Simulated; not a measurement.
We consider NiAs-type CoSb, described by PBEsol (plane waves, PAW).

Total energies, extrapolated to zero smearing (they compare only within this program, potentials and cutoff):

Magnetic elements are taken in their magnetic phases.

| system | energy (eV/atom) |
|---|---|
| NiAs-type CoSb, relaxed | -5750.7466 |
| hcp Co | -5092.9951 |
| rhombohedral A7 Sb | -6408.0860 |

Task: Work out the formation enthalpy per atom.

Result: ΔH_f ≈ ΔE = -5750.7466 − [1 × (-5092.9951) + 1 × (-6408.0860)]/2 = -0.206 eV/atom (0 K, no vibrations). The reference value is -0.217 ± 0.04 eV/atom (measured, 298 K, copied from a table, unchecked, no zero-point or thermal correction; as tabulated in Wang et al. (2021), doi:10.1038/s41598-021-94550-5), a difference of +0.011 eV/atom.

Spin–orbit coupling is left out; its size isn't shown.

The PAW data were made under PBE.
